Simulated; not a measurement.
Band offsets of AlAs less GaP at a (10-10) junction, both in the wurtzite type (GaP and AlAs held in this type, which need not be the stable form) on the lattice of GaP, plain interfaces, from a 4/4 superlattice relaxed at PBE. Every level ran on that geometry; hybrids on coarser meshes.

Methods: PBE (plane waves to 420 eV, PAW); HSE06 (plane waves to 420 eV, PAW). Geometries and values that name no level are of the first. Spin–orbit coupling is left out; PBE gaps are too small against experiment. Its k-point mesh 6×4×1, Fermi–Dirac width 0.01 eV. HSE06 ran on meshes of its own (5×3×3, 4×3×1); its edges and gaps are taken over the mesh and over extra points off it, mostly where PBE has its edges.

```
level                     valence offset (eV)  conduction offset (eV)  alignment
------------------------  -------------------  ----------------------  ---------
PBE                                     +0.14                       –          –
HSE06 edges, PBE line-up                  ___                     ___        ___
HSE06                                     ___                     ___          –
```

**Question.** Complete the blanks.

**Answer.** 
- HSE06 edges, PBE line-up, valence offset (eV): +0.13
- HSE06 edges, PBE line-up, conduction offset (eV): -0.09
- HSE06 edges, PBE line-up, alignment: type I
- HSE06, valence offset (eV): +0.16
- HSE06, conduction offset (eV): -0.06

Against the last row, PBE's valence offset differs by -0.02 eV (PBE less that row).
